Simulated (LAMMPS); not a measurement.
Impacts of Si atoms on a fresh (001) slab of C (diamond structure) at 300 K, 0° from the normal (azimuth 0°), up to 40 at each energy; slab depth and time followed grow with the energy.

Level of theory: classical MD, pair style tersoff/zbl, file SiC.tersoff.zbl (LAMMPS).

| energy (eV) | mean depth of stopped ions | reflected | sputter yield | vacant sites below 4 Å |
|---|---|---|---|---|
| 20 | -1.11 ± 0.05 Å | 1 of 40 | 0 atoms/ion | 0 |
| 50 | -0.68 ± 0.10 Å | 0 of 40 | 0 atoms/ion | 0 |
| 100 | 0.4 ± 0.1 Å | 0 of 40 | 0.03 ± 0.02 atoms/ion | 0 |
| 200 | 2.4 ± 0.3 Å | 0 of 38 | 0.08 ± 0.04 atoms/ion | 0.03 ± 0.03 |
| 500 | 5.3 ± 0.3 Å | 0 of 17 | 0.3 ± 0.1 atoms/ion | 1.2 ± 0.1 |
| 750 | 8.0 ± 0.5 Å | 0 of 15 | 0.2 ± 0.1 atoms/ion | 2.5 ± 0.4 |
| 1000 | 9 ± 1 Å | 0 of 10 | 0.2 ± 0.1 atoms/ion | 4.4 ± 0.6 |

Caution: no electronic stopping, which lengthens ranges.

Caution: depths under zero lie above the old surface, the extra atoms can include the ion, and sites are counted after a short relaxation.

Caution: the (001) face starts bulk-cut, without dimer rows.

Uncertainties are statistical and leave out the potential's own error.
